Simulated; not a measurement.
We consider MgCl2 (R-3m, No. 166), described by PBE-D3(BJ) (plane waves, PAW).

Problem. Estimate the interlayer binding energy, layer repeat distance and gap between the layers that the calculation returns.

Solution. 
- interlayer binding energy: 12.2 meV/Å²
- layer repeat distance: 5.867 Å
- gap between the layers: 3.115 Å

Note: the relaxation could not lower the start's symmetry, so the cell can be a saddle point above a distorted one.

Computed values are for the static lattice.
